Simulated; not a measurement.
# Input and output of a self-consistent single point for CdS (F-43m, 2 atoms in the cell) (unnamed code)

Level of theory: PBE, PAW files (plane waves; the unnamed code).

This input was run:

Unnamed-code input:
```yaml
# CdS
crystal:
  lattice:
    - [0.000000, 2.942955, 2.942955]
    - [2.942955, 0.000000, 2.942955]
    - [2.942955, 2.942955, 0.000000]
  atoms:
    - { symbol: Cd, position: [0.000000, 0.000000, 0.000000] }
    - { symbol: S, position: [0.250000, 0.250000, 0.250000] }
kpoints:
  mp_grid: { grid: [5, 5, 5] }
hamiltonian:
  xc: pbe
  pseudopotentials: { paw: { folder: ./paw }, kind: paw }
scf:
  occupations: { method: fixed }
output:
  forces: true
  eigenvalues: true
  stress: true
```

The program printed (abridged):

```
WARN basis.ecutwfc = 420 eV, the default
Pseudopotentials: kind: paw
Pseudopotential: Cd, paw, valence charge 20
Pseudopotential: S, paw, valence charge 6
Crystal: 2 atoms, lattice volume = 50.978 Å³
Basis set: ecut = 420 eV, 965 PW (Γ), exchange–correlation on 60×60×60 points (8 copies of the dense FFT grid, shifted against one another)
Bands: 17, of which v1, the nominal top of the filled ones, is band 13 counted from 1 (12 counted from 0)
Symmetry: 24 space group operations
Space group: F-43m (ITA 216), of the structure as read, at distance tolerance 3.7e-5 Å
k-points: 10 of 125 (time reversal used)
Initial density: superposition of atomic densities (chi_scale 0.1, normalization cell, long waves kept (reshape's long-wave potential 0.00 eV rms))
Initial wavefunctions: pseudopotential atomic-orbital guess
Eigensolver: davidson
Functional: x = pbe(κ = 0.804, μ = 0.2195149727645171), c = pbe(β = 0.06672455060314922)
SCF iter   1: F=—  HF=-9157.965261 eV  |F-HF|=—  |Δ(HF+E_count)|=         —  Δρ=2.83e-2  dr2=3.57e-1  ethr=3.10e-3  ⟨swp⟩=5.1  Hψ=762  notcnv=0  defer=18
all-band conjugate gradients solve this SCF's bands
preconditioner: auto → none
SCF iter   2: F=—  HF=-9157.885758 eV  |F-HF|=—  |Δ(HF+E_count)|=   7.95e-2  Δρ=1.17e-2  dr2=3.46e-2  ethr=1.37e-3  ⟨swp⟩=2.3  Hψ=358  notcnv=0  defer=17
SCF iter   3: F=—  HF=-9157.887140 eV  |F-HF|=—  |Δ(HF+E_count)|=   1.38e-3  Δρ=4.98e-3  dr2=6.43e-3  ethr=1.33e-4  ⟨swp⟩=3.0  Hψ=277  notcnv=0  defer=16
SCF iter   4: F=—  HF=-9157.888384 eV  |F-HF|=—  |Δ(HF+E_count)|=   1.24e-3  Δρ=7.69e-4  dr2=3.65e-4  ethr=2.47e-5  ⟨swp⟩=3.0  Hψ=287  notcnv=0  defer=17
SCF iter   5: F=—  HF=-9157.888259 eV  |F-HF|=—  |Δ(HF+E_count)|=   1.24e-4  Δρ=2.11e-4  dr2=8.37e-6  ethr=1.40e-6  ⟨swp⟩=2.0  Hψ=273  notcnv=0  defer=17
SCF iter   6: F=—  HF=-9157.888248 eV  |F-HF|=—  |Δ(HF+E_count)|=   1.13e-5  Δρ=2.48e-5  dr2=2.51e-7  ethr=3.22e-8  ⟨swp⟩=2.0  Hψ=260  notcnv=0  defer=2
SCF iter   7: F=-9157.888248 eV  HF=-9157.888248 eV  |F-HF|=8.27e-9  |Δ(HF+E_count)|=   1.50e-7  Δρ=4.52e-6  dr2=6.81e-9  ethr=3.85e-10  ⟨swp⟩=7.4  Hψ=828  notcnv=0
SCF 1 converged in 7 iterations: F = -9157.888248 eV  dr2 = 6.81e-9
SCF converged after 7 iterations
Free energy (F): -9157.888248 eV
Harris-Foulkes:  -9157.888248 eV  (|F-HF|=8.27e-9)
Internal energy: -9157.888248 eV  (E = F + TS)
E sigma→0 (E₀):  -9157.888248 eV
Fermi energy:    6.539593 eV
--- Per-component energies (eV) ---
  E_band       = -514.619277
  E_kinetic    = 545.751989
  E_local      = -4079.203240  (includes V_loc(G=0)·N_el)
  E_nonlocal   = 154.570746
  E_hartree    = 1854.722740
  E_xc         = -245.473355
  E_vxc        = -278.748392  (∫ρ·V_xc dr)
  E_paw        = -4707.592006  (= ΣΔE_a)
  E_vpaw       = -566.435305  (= ΣTr[D̂ρ^β])
  E_aug_tail   = 0.000385  (compensation charges beyond the density's cutoff)
  E_ewald      = -2680.665508
  E_smearing   = -0.000000  (= −TS)
  E_closure    = 0.000000  (closes the sum)
  Σ components = -9157.888248   (vs F -9157.888248, Δ=0.00e0)
--- Forces (eV/Å), atoms counted from 1 ---
  atom   1  Cd     0.00000000    -0.00000000    -0.00000000
  atom   2  S     -0.00000000     0.00000000    -0.00000000
  max |Σ_I F_I| component: 1.39e-16 eV/Å
--- Stress (GPa, compression-positive) ---
        1.207369      -0.000000      -0.000000
       -0.000000       1.207369       0.000000
        0.000000       0.000000       1.207369
  P = ⅓ Tr σ = 1.2074 GPa (12.074 kbar)
  The stress holds the Pulay correction. Without it, at fixed plane waves, as pw.x and ABINIT print it: P = 1.1799 GPa
--- Band table (eV; the first three rows and the last of 10) ---
  k-point 0: bands = ["-94.7213", "-55.7877", "-55.7877", "-55.7877", "-5.6631", "-1.0947", "-1.0947", "-1.0947", "-0.6512", "-0.6512", "6.5396", "6.5396", "6.5396", "7.6220", "13.0676", "13.0676", "13.0676"]
  k-point 1: bands = ["-94.7213", "-55.7879", "-55.7877", "-55.7877", "-5.5241", "-1.0472", "-1.0472", "-0.9498", "-0.6507", "-0.6507", "4.6791", "6.2746", "6.2746", "9.0042", "12.6957", "13.4586", "13.4586"]
  k-point 2: bands = ["-94.7213", "-55.7882", "-55.7878", "-55.7878", "-5.2988", "-0.9895", "-0.9895", "-0.6247", "-0.6247", "-0.4550", "2.6790", "5.8886", "5.8886", "9.5031", "13.5654", "13.5654", "13.6049"]
  k-point 9: bands = ["-94.7213", "-55.7881", "-55.7880", "-55.7879", "-5.1687", "-0.8925", "-0.8788", "-0.7118", "-0.6226", "-0.1720", "2.8429", "4.3501", "4.9503", "11.5093", "11.8544", "13.3987", "15.5190"]
```

The run converged in 7 iterations.

The starting cell comes from a database of computed structures (which also holds hypothetical and non-ambient phases and stackings), without a prior relaxation at this level. The unnamed code's pressure includes its estimate of the finite-basis (Pulay) stress.
